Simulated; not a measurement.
Start from YN in the rock salt structure (space group Fm-3m, No. 225; a = 4.8198 Å). Axes: x, y, z lie along the cube axes.

Structures relaxed with Kohn–Sham DFT with the LDA functional, run with PAW and 420 eV plane waves, no SOC.

Base:

Simulated powder pattern, Co Kα, λ = 1.79026 Å (kinematic, ideal powder, no thermal factors, no anomalous dispersion; the 8 strongest lines at most, above 2 %, up to 2θ = 90°):

```csv
2θ (°),I/Imax (%),hkl
37.53,100,(111)
43.61,91,(200)
63.38,59,(220)
76.04,44,(311)
80.08,20,(222)
```

After one change:

Simulated powder pattern, Co Kα, λ = 1.79026 Å (kinematic, ideal powder, no thermal factors, no anomalous dispersion; the 8 strongest lines at most, above 2 %, up to 2θ = 90°):

```csv
2θ (°),I/Imax (%)
37.31,56
37.75,54
43.61,100
62.77,11
63.38,43
75.63,16
76.47,16
79.54,11
```

Task: Name the change that was made.
A) tensor shear ε_xy = +0.57 %
B) tensor shear ε_xy = +2.00 %
C) tensor shear ε_xy = +1.71 %
D) tensor shear ε_xy = +0.86 %

Result: D, tensor shear ε_xy = +0.86 %. Its volume per atom is 13.99 Å³ against 14.00 Å³, and its space group is Immm (No. 71).

The cells carry an imposed strain or load. Whether these cells are dynamically stable was not tested. The final runs are not spin-polarised.
